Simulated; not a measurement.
The parent structure is WSi₂ (space group I4/mmm, No. 139; a = 3.2114 Å, c = 7.8048 Å; relaxed with 0.1 eV smearing). Axes: x, y, z lie along a, b, c of the conventional cell.

Method: r2SCAN (PAW, without spin-orbit coupling).

Base values:

Shortest interatomic distance: 2.578 Å (Si–Si; the nearest W–Si distance is 2.611 Å)

Modification: biaxial strain −1.64 %, plane normal [001], relaxed out of plane (Cartesian); in-plane vectors clamped, the third vector and the atoms free.

Task: What does the calculation give for the ratio −ε⊥/ε∥ and shortest interatomic distance after the change?

Result: The ratio −ε⊥/ε∥ comes out as 0.37; the shortest interatomic distance rises by 0.0063 Å to 2.585 Å. The closest pair is now W–Si, which has shortened, while the Si–Si pair that was closest before has lengthened past it.

Whether these cells are dynamically stable was not tested. The final runs are not spin-polarised.
